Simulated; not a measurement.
Consider a (001) superlattice of 6 double layers of MgSe and 6 of HgS (both in the zinc blende type), in-plane lattice that of Ge; the cell holds Mg6Se6Hg6S6; its two interfaces are unlike, and offsets are their mean (MgSe and HgS held in this type, which need not be the stable form). Offsets are the edge of HgS less that of MgSe.

Values marked by level come from PBE (plane waves to 420 eV, PAW); HSE06 (plane waves to 420 eV, PAW); HSE06 with spin-orbit coupling (plane waves to 420 eV, PAW). Geometries and values that name no level are of the first. Values not marked SOC have no spin–orbit coupling. Its k-point mesh 8×8×1, Fermi–Dirac width 0.01 eV. HSE06 ran on meshes of its own (4×4×1, 5×5×3, 4×4×3); its edges and gaps are taken over the mesh and over extra points off it, mostly where PBE has its edges.

Predict its period, gap and band alignment.


- period = 37.74 Å
- in-plane lattice vector = 4.078 Å
- strain of bulk MgSe held on this lattice, in plane and along the normal = -3.81 %, then +4.82 %
- strain of bulk HgS held on this lattice, in plane and along the normal = -3.76 %, then +5.35 %
- PBE gap of the superlattice over the mesh and listed points off it = 0.05 eV
- HSE06 gap of the superlattice over the mesh and listed points off it = 0.78 eV
- HSE06+SOC gap of the superlattice over the mesh and listed points off it = 0.77 eV
- valence offset with the HSE06 line-up = +0.85 eV
- conduction offset with the HSE06 line-up = -2.42 eV
- valence offset (HSE06+SOC) = +0.77 eV
- conduction offset (HSE06+SOC) = -2.38 eV
- alignment (HSE06+SOC) = type I (straddling)
